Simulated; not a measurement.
Cubic perovskite CsPbI₃ (cubic high-temperature phase) was calculated with G0W0@PBEsol (plane waves, hard PAW, contour deformation).

The cell has the measured lattice parameters. Conventional cell: a = 6.2890 Å, b = 6.2890 Å, c = 6.2890 Å, α = 90.00°, β = 90.00°, γ = 90.00°.

The quasiparticle gap at Γ at a fixed k mesh 2×2×2:

```json
[
 {"response cutoff": "105 eV, 1116 empty bands", "value (eV)": "5.045"},
 {"response cutoff": "140 eV, 1719 empty bands", "value (eV)": "5.082"},
 {"response cutoff": "175 eV, 2402 empty bands", "value (eV)": "5.101"},
 {"response cutoff": "210 eV, 3158 empty bands", "value (eV)": "5.110"}
]
```

Question: Taking the value to converge with the response cutoff E as E^(−3/2), extrapolate from the last two rows.

Answer: With y = y∞ + c/w and weights w = 2315 and 3043 for the last two rows, y∞ = (w2 y2 − w1 y1)/(w2 − w1) = (3043 × 5.110 − 2315 × 5.101)/728 = 5.139 eV, which lies 0.029 beyond the last row. Successive pairs of rows give 5.151, 5.149, 5.139. The limit also hangs on the law assumed, so its last digits aren't firm.

The other settings are not extrapolated, so this is the limit in one setting alone.

At the last cutoff the smallest gap on this mesh is 2.05 eV, with an edge away from Γ.

Spin–orbit coupling is not included; with these elements it can move the gap by several tenths of an eV or more.

Note: filled d or f shells below the valence bands can shift G0W0 gaps through exchange with them, which wasn't tested here.
